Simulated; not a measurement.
**Worked sum: energy change on adding I to slab B from I (Cmce)**

Subject: the energy change on adding I to slab B from I (Cmce). Reaction: cell B + I (Cmce) → cell A. The sign is products less reactants.

A: a slab of Au (fcc, Fm-3m) cut along (111), 13 atoms, hexagonal cell of 5.02 Å (21.9 Å²), symmetry P31m within 0.02 Å, 9.5 Å thick under 16 Å of vacuum, in-plane vectors held at the crystal's; planes from bottom to top: Au3 × 4 | I, its two faces unlike (dipole correction applied); added, foreign or displaced atoms, above the top plane: I bound to 3 Au at 2.89 Å; against B it holds I more, on a cell with three atoms a plane. Spin state of A with PBE: run without spin.

B: a slab of Au (fcc, Fm-3m) cut along (111), 12 atoms, hexagonal cell of 5.02 Å (21.9 Å²), symmetry P-3m1 within 0.02 Å, 7.2 Å thick under 16 Å of vacuum, in-plane vectors held at the crystal's; planes from bottom to top: Au3 × 4; all atoms within 0.5 Å of the crystal's sites, so no reconstruction; spin state with PBE: run without spin.

Method: PAW, neutral cells at 0 K with nuclei at rest, on structures from PBE+D3(BJ). The program runs with its PAW set soft_1. Other levels take these structures. The lattices are those relaxed with PBE+D3(BJ), so at other levels the solids can be strained, which adds to the spread. A dispersion term (D3(BJ), or D4 for r2SCAN) was computed beside these levels and is taken off wherever the name lacks it. Space groups of crystals are read within 0.01 Å. Spin-orbit coupling is left out. Cell A has symmetry P31m within 0.02 Å and got no random move, so less symmetric positions, which may lie lower, weren't tried.

Total energies of the cells in eV, at zero smearing width. They compare only within one column; the weights balance every element.

```csv
cell,atoms,weight,r2SCAN,LDA
A: Au(111) slab with I,13,+1,-165508.27279,-161750.00537
B: Au(111) slab,12,−1,-157979.32819,-154393.11142
I (Cmce),4,−1/4,-30112.39467,-29423.71168
```

r2SCAN: (-165508.27279) − (-157979.32819) − 1/4 × (-30112.39467) = -0.846 eV.

LDA: (-161750.00537) − (-154393.11142) − 1/4 × (-29423.71168) = -0.966 eV.

What follows from the r2SCAN value: Per mole of the reaction as written, -0.846 eV × 96.485 = -81.6 kJ.
